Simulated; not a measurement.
Start of a relaxation of MoTe2 on HfS2 (HfS2 octahedral (1T); MoTe2 trigonal-prismatic (1H); facing atoms over hollows or bridges; layers strained to one cell):

```xyz
6
Lattice="3.6177 0.0000 0.0000 -1.8089 3.1330 0.0000 0.0000 0.0000 27.6200" Properties=species:S:1:pos:R:3 pbc="T T T"
S      1.8089     1.0443     9.0000
Hf     0.0000     0.0000    10.4500
S      0.0000     2.0887    11.9000
Te     0.0000     0.0000    15.0000
Mo     1.8089     1.0443    16.8100
Te     0.0000     0.0000    18.6200
```

All values below come from PBE+D3(BJ) (plane waves to 420 eV, PAW). Scalar-relativistic, without spin–orbit coupling; the runs are not spin-polarised. Its k-point mesh 9×9×1, Fermi–Dirac width 0.01 eV. A dipole correction is on.

Held fixed: the whole cell; free forces relaxed under 0.012 eV/Å.

Problem. What does it relax into, and how much energy is released?

Solution. The energy falls by 0.019 eV, and the end has space group P3m1, which the start had and the run cannot lower; the largest move of an atom within the cell is 0.064 Å (Te4).

```xyz
6
Lattice="3.6177 0.0000 0.0000 -1.8089 3.1330 0.0000 0.0000 0.0000 27.6200" Properties=species:S:1:pos:R:3 pbc="T T T"
S      1.8089     1.0443     8.9680
Hf     0.0000     0.0000    10.4191
S      0.0000     2.0887    11.8781
Te     0.0000     0.0000    15.0644
Mo     1.8089     1.0443    16.8374
Te     0.0000     0.0000    18.6130
```
